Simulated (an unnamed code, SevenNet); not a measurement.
For Ti5Si3 (P6₃/mcm, No. 193), the machine-learned potential SevenNet-l3i5 (trained on PBE and PBE+U data) gives:

```
Quantity              Result
-------------------  -------
lattice parameter a  7.469 Å
lattice parameter c  5.134 Å
```

Task: What does r²SCAN-D4 in the unnamed code (PAW) give for the same quantities?

Result: 
- lattice constant a: 7.430 Å (drops by 0.5 %)
- lattice parameter c: 5.096 Å (falls by 0.7 %)

Changes are worked out from the printed values.

Unless a cell is named, each level is at its own relaxed cell (SevenNet-l3i5 15.50, r²SCAN-D4 15.23 Å³/atom).

The unnamed code's density-functional and Hartree–Fock values are scalar-relativistic unless marked +SOC, with PAW data made under PBE.

The unnamed code is a program for electronic structure.
